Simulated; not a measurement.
## WS2 in the 2H-MoS2 type structure (space group P6_3/mmc, No. 194; layered, stacked along the Cartesian z axis)

WS2 is taken in the hexagonal space group P6₃/mmc (No. 194), Pearson symbol hP6. Cell: a = b = 3.1703 Å, c = 12.4930 Å, α = β = 90.00°, γ = 120.00°. W on 2c is coordinated by 6 S at 2.407 Å (trigonal prismatic). S on 4f is coordinated by 3 W at 2.407 Å (trigonal pyramidal). (Neighbours: up to the widest gap in distance over summed covalent radii, below 1.35, at either atom; cation-cation and far metal-metal contacts left out.)

All numbers come from r2SCAN+rVV10, without spin-orbit coupling, earlier PAW set. k-mesh 12×12×3 (Γ-centred); smearing 0.05 eV (Fermi–Dirac).

```json
{
  "volume_per_atom": "18.12 Å³",
  "density": "7.57 g/cm³",
  "band_gap": "1.13 eV, indirect, Γ → K–Γ (47 % along)",
  "Electron mass (principal values)": "0.50, 0.52, 0.57 mₑ",
  "Hole mass (principal values)": "0.62, 0.62, 0.74 mₑ",
  "total_energy": "-4069.568 eV/atom (σ→0; compares only within this code and set-up)"
}
```

Spin-orbit coupling, missing from the scalar runs, can matter with W. Effective masses come from finite differences of ±0.01 Å⁻¹. No phonon test of stability was made.
